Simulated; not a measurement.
Starting geometry of a relaxation of a model of amorphous In$_{9}$Ga$_{9}$Zn$_{9}$O$_{39}$Al$_{2}$, as a machine-learned potential (CHGNet) left it. It is a model cell: composition and starting density were chosen by hand, and all elements were melted together.

```xyz
68
Lattice="9.4757 0.0000 0.0000 0.0000 9.4757 0.0000 0.0000 0.0000 9.4757" Properties=species:S:1:pos:R:3 pbc="T T T"
In     2.2904     3.6243     2.3690
In     1.9193     7.0071     9.2154
In     6.4573     1.0828     2.7948
In     3.3964     0.9788     0.9382
In     7.9337     4.9068     3.9698
In     1.5530     0.2694     6.7047
In     3.9455     1.7119     4.9681
In     8.4710     7.8497     7.8722
In     8.5924     8.0616     1.7079
Ga     5.3408     2.5890     8.0602
Ga     6.3336     6.2998     6.1876
Ga     7.1794     3.5175     0.8485
Ga     4.3270     5.0064     0.3126
Ga     8.1297     8.3193     4.7707
Ga     4.7677     7.9266     8.2712
Ga     7.5777     1.6070     6.0472
Ga     0.0110     1.6950     0.1636
Ga     2.6349     7.0055     2.9265
Zn     4.3476     7.9778     4.9843
Zn     0.9836     0.4946     3.2525
Zn     1.1130     6.3694     5.7844
Zn     0.0619     5.1450     1.3703
Zn     3.5998     5.0115     6.0633
Zn     0.8439     3.2674     5.0310
Zn     5.1284     4.1857     3.4916
Zn     8.8081     4.2789     7.4088
Zn     2.2793     3.4806     8.1147
O      1.3245     1.6389     1.5924
O      6.4756     8.8149     1.4220
O      7.6028     1.7088     0.9677
O      5.1224     6.7755     0.1879
O      6.1471     1.3977     4.8846
O      8.7204     0.0241     6.1760
O      9.0005     6.6719     4.7076
O      1.5906     1.4543     4.8312
O      1.1847     1.8003     8.1454
O      8.4238     0.0409     3.3518
O      3.5769     9.4437     6.0916
O      9.3358     6.7308     0.1929
O      2.7618     6.4917     4.7408
O      1.2653     8.2381     2.4163
O      4.6534     5.4035     2.1261
O      0.3013     4.0904     3.1160
O      6.4101     7.8222     5.0975
O      5.8767     4.0554     9.1416
O      8.7480     9.3909     9.3289
O      3.1599     8.7231     9.0524
O      6.0874     4.8700     5.0562
O      5.1110     1.1802     9.2485
O      4.6150     6.7231     6.7828
O      4.0206     3.0813     6.8567
O      8.9212     3.7376     0.0026
O      1.0834     7.7251     7.2728
O      1.2363     4.4974     6.5535
O      3.2810     3.2351     0.5494
O      6.4727     8.6373     8.0344
O      3.3465     3.6689     4.2359
O      2.0006     5.7202     1.6873
O      4.3006     7.8896     2.9303
O      2.9687     5.3406     8.4779
O      6.8121     3.4454     2.6886
O      8.4382     3.2368     5.6788
O      4.3158     1.4061     2.7965
O      7.0658     1.8641     7.8009
O      7.7588     5.9525     7.3052
O      7.3216     6.4249     2.3601
Al     5.6204     7.0900     1.9032
Al     6.8246     0.4466     9.2788
```

Calculation: PBE, scalar-relativistic without spin-orbit coupling (plane waves to 420 eV, PAW). Sampling: the zone centre alone; Fermi-Dirac width 0.02 eV; no spin polarisation. The cell may change its shape at fixed volume.

Bonds are counted up to In-In 3.12 Å, In-Ga 2.90 Å, In-Zn 2.90 Å, In-O 2.78 Å, In-Al 2.89 Å, Ga-Ga 2.68 Å, Ga-Zn 2.68 Å, Ga-O 2.34 Å, Ga-Al 2.67 Å, Zn-Zn 2.68 Å, Zn-O 2.42 Å, Zn-Al 2.67 Å, O-O 1.58 Å, O-Al 2.24 Å, Al-Al 2.66 Å. Two cations that share two anions don't count as bonded, nor two that share one unless they lie closer than In-In 3.04 Å, In-Ga 2.82 Å, In-Zn 2.82 Å, In-Al 2.81 Å, Ga-Ga 2.61 Å, Ga-Zn 2.61 Å, Ga-Al 2.60 Å, Zn-Zn 2.61 Å, Zn-Al 2.60 Å, Al-Al 2.59 Å.

Q: What does the relaxation do?

A: The energy falls by 5 meV/atom in 17 steps, and the largest force component goes from 0.35 to 0.012 eV/Å. The calculation finished and met its thresholds. Stress components of up to 1.1 GPa stay. Mean coordination at one set of cut-offs (metal atoms count anions alone where O, N, F or Cl are present): In 5.56 to 5.78, Ga 4.22 to 4.33, Zn 4.22 to 4.33, O 3.51 to 3.62, Al 5.50 to 5.50.

Q: Which 12 atoms move most, and how (Å, apart from the cell's own change and a common shift)?

A: 
```
atom     dx     dy     dz
----  -----  -----  -----
O31   -0.44   0.26  -0.06
O47   -0.27   0.24  -0.15
Ga15  -0.08   0.24  -0.28
O38    0.21  -0.15   0.21
Zn23  -0.17   0.10   0.25
In6    0.15  -0.04   0.26
O42    0.23  -0.02  -0.16
O35    0.14  -0.11   0.14
O66    0.06  -0.07  -0.19
O36   -0.13   0.08   0.00
O34   -0.01   0.04  -0.14
O63   -0.02  -0.14   0.02
```
